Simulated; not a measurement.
Consider the following.

```
CELL_PARAMETERS angstrom
      3.98649    -3.98649    -3.98649
     -3.98649     3.98649    -3.98649
      3.98649     3.98649     3.98649
ATOMIC_POSITIONS crystal
  Na 0.51988 0.50023 0.02028
  K  0.00290 0.00012 0.00341
  K  0.00360 0.50011 0.50413
  K  0.50291 0.00012 0.50342
  Nb 0.51741 0.50012 0.49710
  Nb 0.02082 0.02224 0.52133
  Nb 0.99661 0.50011 0.01791
  Nb 0.49869 0.97799 0.99919
  O  0.24510 0.50009 0.24438
  O  0.74408 0.99686 0.24460
  O  0.74384 0.50017 0.74571
  O  0.24731 0.00339 0.74790
  O  0.74346 0.74780 0.49184
  O  0.24506 0.25010 0.49586
  O  0.24532 0.75014 0.99563
  O  0.74362 0.25244 0.99633
  O  0.49579 0.25241 0.24421
  O  0.99136 0.74783 0.24405
  O  0.99523 0.25006 0.74558
  O  0.49508 0.75016 0.74584
```

Spin-polarised, with starting moments of sign Na+ K0 K0 K0 Nb0 Nb0 Nb0 Nb0 O+ O+ O+ O+ O+ O+ O+ O+ O+ O+ O+ O+.

The values are results of Kohn–Sham DFT with the PBEsol functional, run with PAW and 420 eV plane waves, no spin-orbit coupling, not measurements. Γ-centred 4×4×4 mesh, Fermi–Dirac width 0.01 eV.

Predict the gap of the supercell, total moment of the cell and pressure.

The gap of the supercell comes out as 1.86 eV and the total moment of the cell comes out as 0.0 μB. The pressure comes out as 0.3 GPa.

The magnetic state is the one reached from the starting moments; the real material's order can differ, and small cells can't hold many antiferromagnetic ones. In so small a cell the defect repeats every few ångströms: this is an ordered compound, not a dilute defect. Starting moments died away, wholly or in part, for Na on a K site; another magnetic solution may exist. The cell was made from KNbO3 in the cubic perovskite structure (space group Pm-3m, No. 221) by this change: Na on a K site. Many cubic perovskites are stable only at high temperature; tilts and polar distortions were not tested. The defect cell is spin-polarised and ends with 0.0 μB. This is not the structure that KNbO3 has at room temperature and ambient pressure.
